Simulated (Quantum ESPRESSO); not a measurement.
Input and output of a self-consistent single point for ZnGeP2 (I-42d, 8 atoms in the cell) (Quantum ESPRESSO).

Level of theory: PBE, PSlibrary PAW (PBE) pseudopotentials (plane waves; Quantum ESPRESSO 7.5).

```
CELL_PARAMETERS angstrom
      2.72750    -2.72750     5.37710
      2.72750     2.72750     5.37710
     -2.72750    -2.72750     5.37710
ATOMIC_POSITIONS crystal
  Zn 0.50000 0.25000 0.75000
  Zn 0.00000 0.00000 0.00000
  Ge 0.50000 0.75000 0.25000
  Ge 0.00000 0.50000 0.50000
  P  0.99544 0.62500 0.12956
  P  0.49544 0.37956 0.37500
  P  0.00456 0.12500 0.62044
  P  0.50456 0.87044 0.87500
```

Reference input (self-consistent single point, DFT, PBE, plane waves, PSlibrary PAW (PBE) pseudopotentials): ecutwfc = 50 Ry; ecutrho = 300 Ry; occupations = smearing; smearing = fermi-dirac; degauss = 0.0036749 Ry; K_POINTS = automatic 4 4 4 0 0 0; conv_thr = 1e-09 Ry. This run's input differs from it in these lines:

```diff
@@ -20,2 +20,3 @@
   degauss = 0.0036749
+  nbnd = 26
 /
```

Output (repeated stretches shortened):

```
     Self-consistent Calculation

     iteration #  1     ecut=    50.00 Ry     beta= 0.70

---- Real-time Memory Report at c_bands before calling an iterative solver
           365 MiB given to the printing process from OS
           120 MiB allocation reported by mallinfo(arena+hblkhd)
------------------

 %%%%%%%%%%%%%%%%%%%%%%%%%%%%%%%%%%%%%%%%%%%%%%%%%%%%%%%%%%%%%%%%%%%%%%%%%%%%%%
     Error in routine efermig (1):
     internal error, cannot bracket Ef
 %%%%%%%%%%%%%%%%%%%%%%%%%%%%%%%%%%%%%%%%%%%%%%%%%%%%%%%%%%%%%%%%%%%%%%%%%%%%%%

     stopping ...
```

The program stopped with an error at about iteration 1. 

The starting cell comes from a database of computed structures (which also holds hypothetical and non-ambient phases and stackings), without a prior relaxation at this level. Its lattice was rescaled by a random factor within 2.5 % of one.
